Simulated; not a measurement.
Surface: C(100) 2x1 dimer surface, 2 rows of 3 dimers, 6 layers, bottom layer H-capped and fixed, every top atom capped by H; cell 10.1 x 7.5 Å; H removed to leave two bare dimers; about 4 Å thick over the host's atoms, 24 atoms held. Method: PBE-D3(BJ) (plane waves to 420 eV, PAW). Sampling: 1x2x1 k points. The slab states were run without spin polarisation. Results hold for this slab, coverage and mesh. Energies are static: no zero-point or thermal part.

Step: H2 dissociates at its H-H bond, H on C and H on C (intradimer). Start, atoms near the reaction:

```csv
atom,x (Å),y (Å),z (Å)
C(5),4.398,1.886,4.691
C(17),2.708,3.144,6.368
C(21),4.400,4.402,4.685
C(23),4.403,3.144,3.711
H(30),3.140,3.143,7.377
H(31),10.692,3.144,7.376
C(48),6.219,0.621,6.254
C(49),7.615,0.621,6.253
C(50),5.738,1.886,5.566
C(51),8.095,1.886,5.565
C(52),6.917,1.886,4.556
C(53),9.434,1.886,4.690
C(62),6.219,3.152,6.253
C(63),7.615,3.151,6.253
C(64),5.737,4.416,5.560
C(65),8.096,4.416,5.560
C(66),6.917,4.425,4.577
C(67),9.433,4.402,4.684
C(68),6.916,3.153,3.768
C(76),6.099,5.659,6.384
C(77),7.734,5.659,6.383
H(90),8.156,5.659,7.394
H(91),5.677,5.659,7.394
H(a0),4.720,1.796,9.383
H(a1),5.210,1.769,8.810
```

An image on its path:

```
atom    x (Å)  y (Å)  z (Å)
-----  ------  -----  -----
C(5)    4.391  1.878  4.672
C(17)   2.708  3.144  6.363
C(21)   4.392  4.410  4.662
C(23)   4.399  3.144  3.701
H(30)   3.133  3.144  7.377
H(31)  10.682  3.144  7.372
C(48)   6.202  0.625  6.259
C(49)   7.603  0.624  6.233
C(50)   5.713  1.884  5.534
C(51)   8.073  1.907  5.607
C(52)   6.915  1.909  4.583
C(53)   9.428  1.895  4.700
C(62)   5.992  3.155  6.295
C(63)   7.627  3.154  6.460
C(64)   5.714  4.417  5.518
C(65)   8.070  4.396  5.588
C(66)   6.917  4.402  4.596
C(67)   9.425  4.393  4.692
C(68)   6.920  3.152  3.772
C(76)   6.093  5.650  6.369
C(77)   7.733  5.656  6.375
H(90)   8.162  5.647  7.383
H(91)   5.674  5.646  7.383
H(a0)   5.438  3.162  7.342
H(a1)   6.894  3.143  7.519
```

Question: Which atoms feel the largest forces, and does the image come before the top or after it?

Answer: 
```
atom      Fx     Fy  Fz (eV/Å)
-----  -----  -----  ---------
H(a1)   4.60   0.01      -0.51
C(62)  -1.66   0.01       0.41
H(a0)   0.46  -0.02      -1.57
```
The image lies after the top, -0.96 eV over the start.
